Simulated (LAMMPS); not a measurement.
Atomistic model of a symmetric tilt boundary about [001] in Pt (fcc), boundary plane (320) of one grain on (3-20) of the other.

Level of theory: classical force field (static), pair style meam, file library.meam (library.meam-Pt); code LAMMPS.

The boundary energy (lowest found) is 0.991 J/m². The excess volume comes out as 0.35 Å and the Σ is 13. The rotation about the axis comes out as 67.38 ° and the disorientation (full cubic symmetry) is 22.62 °. The largest excess energy of an atom is 0.32 eV. The lattice constant at 0 K is 3.920 Å and the cost comes out as about 90 core-seconds (a rough figure).

Potential: file library.meam of the LAMMPS distribution; its header cites Baskes, Phys Rev B, 46, 2727-2742 (1992).

Caution: the potential MEAM library.meam-Pt is a first-neighbour MEAM set with a 4 Å cutoff, used here without a parameter file and away from the static properties it was fitted to. Caution: the lowest energy was reached by 1 of 62 starts, so a lower structure may have been missed.
